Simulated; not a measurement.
The reference is BP in the zinc blende structure (space group F-43m, No. 216; a = 4.5484 Å). Axes: x, y, z lie along the cube axes.

Calculations: PBE, PAW, 420 eV (spin-orbit coupling left out).

Base values:

The smallest direct gap is 3.39 eV and the valence-band top at Γ is 0.00, 0.00, 0.00 eV. The valley order comes out as a point along ⟨100⟩, about 1.2 Å⁻¹ from Γ 1.25 eV.

Now apply this change: uniaxial strain ε_zz = +2.00 %, all other strain components held at zero; the atoms relax in the strained cell.

Predict the new energy relative to the base.

The energy increases by 4.9 meV/atom.

What does the calculation give for the smallest direct gap after the change?

The smallest direct gap shrinks by 0.128 eV to 3.27 eV.

What does the calculation give for the valence-band top at Γ after the change?

The valence-band top at Γ (three highest levels, from the VBM) changes from 0.00, 0.00, 0.00 eV to 0.00, 0.00, -0.20 eV.

What happens to the stress?

The stress (xx, yy, zz, yz, xz, xy; compression positive) comes out as (-1.32, -1.32, -6.63, 0.00, 0.00, 0.00) GPa.

What happens to the valley order?

The valley order (the lowest conduction-band minima on the path, energy above the VBM, named in the base's zone) becomes a point along [010], about 1.1 Å⁻¹ from Γ 1.14 eV; a point along [001], about 1.2 Å⁻¹ from Γ 1.38 eV (base: a point along ⟨100⟩, about 1.2 Å⁻¹ from Γ 1.25 eV).

Stability against distortions was not tested.
